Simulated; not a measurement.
C: response to strain

Take C in the diamond structure (space group Fd-3m, No. 227; a = 3.572 Å) as the base. Axes: x, y, z lie along the cube axes.

Strains are applied to the cell and any free atomic positions relax; under biaxial strain the out-of-plane vector relaxes too.

The values are results of PBE, no spin-orbit coupling, not measurements.

Notes on the quantities. pressure: mean of the normal stresses, compression positive.

```tsv
change	electron mass	ratio −ε⊥/ε∥	pressure
base	1.7 mₑ along k, 0.29 mₑ across (off the special points)	–	0.00 GPa
biaxial strain −2.50 %, plane normal [001], relaxed out of plane	1.6 mₑ along k, 0.29 mₑ across (off the special points)	0.24	20.97 GPa
biaxial strain −2.00 %, plane normal [001], relaxed out of plane	1.6 mₑ along k, 0.29 mₑ across (off the special points)	0.24	16.47 GPa
biaxial strain −1.50 %, plane normal [001], relaxed out of plane	1.6 mₑ along k, 0.29 mₑ across (off the special points)	0.24	12.12 GPa
biaxial strain −1.00 %, plane normal [001], relaxed out of plane	1.6 mₑ along k, 0.29 mₑ across (off the special points)	0.24	7.93 GPa
biaxial strain −0.50 %, plane normal [001], relaxed out of plane	1.6 mₑ along k, 0.29 mₑ across (off the special points)	–	___
biaxial strain +1.00 %, plane normal [001], relaxed out of plane	1.5 mₑ along k, 0.29 mₑ across (off the special points)	0.23	-7.35 GPa
biaxial strain +1.50 %, plane normal [001], relaxed out of plane	–	0.23	___
biaxial strain +2.00 %, plane normal [001], relaxed out of plane	1.5 mₑ along k, 0.29 mₑ across (off the special points)	0.23	-14.16 GPa
biaxial strain +2.50 %, plane normal [001], relaxed out of plane	1.5 mₑ along k, 0.29 mₑ across (off the special points)	0.23	___
```

What belongs in the blanks?


- biaxial strain −0.50 %, plane normal [001], relaxed out of plane, pressure: 3.89 GPa
- biaxial strain +1.50 %, plane normal [001], relaxed out of plane, pressure: -10.82 GPa
- biaxial strain +2.50 %, plane normal [001], relaxed out of plane, pressure: -17.37 GPa

The levels and masses belong to the bands next to the band gap. Masses are band curvatures over ±0.01 Å⁻¹ around the edge. Along k means along the line from Γ to the band edge. Stability against distortions was not tested. k-point labels follow each cell's own Brillouin zone.
